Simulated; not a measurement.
The starting structures come from a database of crystals and need not be the phases stable at ambient conditions.

Data:

```xyz
12
Lattice="4.8127 0.0000 0.0000 0.8629 4.9666 0.0000 0.0000 0.0000 4.8719" Properties=species:S:1:pos:R:3 pbc="T T T"
Ti     4.0928     3.5419     2.1787
Ti     1.5828     1.4247     2.6932
Ti     2.0142     3.9080     4.6146
Ti     3.6614     1.0586     0.2573
O      3.5035     4.8015     3.6167
O      2.1721     0.1650     1.2551
O      2.6035     2.6483     1.1808
O      3.0721     2.3183     3.6911
O      4.8088     1.7461     1.5738
O      0.8668     3.2205     3.2981
O      0.4353     0.7372     4.0097
O      5.2403     4.2293     0.8622
```

Space group of this cell: P2_1/c. The cell is taken as given; by r2SCAN its mean pressure is -1.5 GPa.

The current runs along the normal of the first two printed vectors. All runs by the program, plane waves and PAW, without spin-orbit coupling; the base is r2SCAN. Gaps are read on the k-mesh: 8×6×6 for the run with lengths across the current scaled by 0.98, 6×6×6 for the others. Small differences between that run and the others, in gap or κ, may come from the mesh.

```tsv
run	mean pressure (GPa)	gap (eV)	mid-gap κ (1/Å)
base	-1.5	2.66	0.385
all lengths scaled by 1.02	-15.2	___	___
lengths across the current scaled by 0.98, ions clamped	9.9	___	___
lengths along the current scaled by 0.97, ions clamped	7.2	___	___
lengths along the current scaled by 1.03, ions clamped	-8.9	2.48	0.379
```

**Question.** Complete the blanks.

**Answer.** 
- all lengths scaled by 1.02, gap (eV): 2.47
- all lengths scaled by 1.02, mid-gap κ (1/Å): 0.383
- lengths across the current scaled by 0.98, ions clamped, gap (eV): 2.68
- lengths across the current scaled by 0.98, ions clamped, mid-gap κ (1/Å): 0.382
- lengths along the current scaled by 0.97, ions clamped, gap (eV): 2.77
- lengths along the current scaled by 0.97, ions clamped, mid-gap κ (1/Å): 0.388
